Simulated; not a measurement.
Consider CdSe in the zinc blende structure (space group F-43m, No. 216).

```
CdSe
1.0
    0.00000     3.04079     3.04079
    3.04079     0.00000     3.04079
    3.04079     3.04079     0.00000
Cd Se
1 1
Direct
  0.00000   0.00000   0.00000
  0.25000   0.25000   0.25000
```

Cartesian axes are those of the cell as printed.

The values are results of DFT with PBEsol, PAW potentials and a 420 eV plane-wave cutoff, no spin-orbit coupling, not measurements.

Modification: the cell is compressed by 3.00 % along z with no lateral relaxation, atoms relaxed at fixed cell.

Problem. Predict the stress tensor and what it implies for the stiffness.

Solution. Stress of the strained cell less that of the base (GPa, compression positive):
```
   1.53    0.00    0.00
   0.00    1.53    0.00
   0.00    0.00    1.98
```

Then −Δσ_ii/ε with ε = -0.0300 gives secant stiffness values (nonlinear terms included at this strain): C33 ≈ 66 GPa, C13 ≈ 51 GPa and C23 ≈ 51 GPa.

As a check, the harmonic strain energy −½ V₀ Δσ:ε is 5.2 meV/atom; the computed energy rise is 5.2 meV/atom.

No phonon test of stability was made.
